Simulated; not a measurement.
CuCl under a change: 1 layer

The reference is CuCl in the zinc blende structure (space group F-43m, No. 216; a = 5.3574 Å). Axes: x, y, z lie along the cube axes.

It is then changed as follows: a free-standing slab of 1 layer (2 atoms, 2 a layer) is cut normal to [110], with 15 Å of vacuum and the in-plane cell held at bulk.

Calculations: r2SCAN (plane waves to 500 eV, PAW, no SOC). Settings: 9×6×1 k-points, 0.05 eV Fermi–Dirac smearing, for the changed cell.

The layer's space group (with vacuum) is Pmm2 (No. 25) and the band gap goes up by 1.81 eV to 2.78 eV. The gap character comes out as indirect, Z → Γ and the smallest direct gap increases by 1.82 eV (0.97 eV → 2.79 eV).

Whether these cells are dynamically stable was not tested. No Hubbard U is applied. The final runs are not spin-polarised. Labels are those of the standard path for the cell's own space group.

The program is a code for electronic structure.
